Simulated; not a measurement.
Base system: W in the bcc (W type) structure (space group Im-3m, No. 229; a = 3.1837 Å). Axes: x, y, z lie along the cube axes.

Method: PBE, PAW, cutoff 420 eV, without spin-orbit coupling, earlier PAW set.

For the base:

The shortest interatomic distance is 2.757 Å and the band gap comes out as zero.

The change: a free-standing slab of 7 layers (7 atoms, 1 a layer) is cut normal to [110], with 15 Å of vacuum and the in-plane cell held at bulk.

**Question.** What does the calculation give for the excess energy per area of both faces, shortest interatomic distance, change of the spacing d12 from its bulk value of 2.251 Å, change of the spacing d23 from its bulk value of 2.251 Å and band gap after the change?

**Answer.** The excess energy per area of both faces (slab less bulk energy over the cell's area: twice a surface energy) amounts to 6.6 J/m² (uncertain by up to 0.2 J/m²); the shortest interatomic distance falls by 0.066 Å, from 2.757 Å to 2.691 Å; the change of the spacing d12 from its bulk value of 2.251 Å is -3.6 %; the change of the spacing d23 from its bulk value of 2.251 Å comes out as +0.3 %; the band gap stays zero.

The excess energy carries the mismatch between the slab's and the bulk's meshes. Whether these cells are dynamically stable was not tested. All final runs are without spin polarisation.
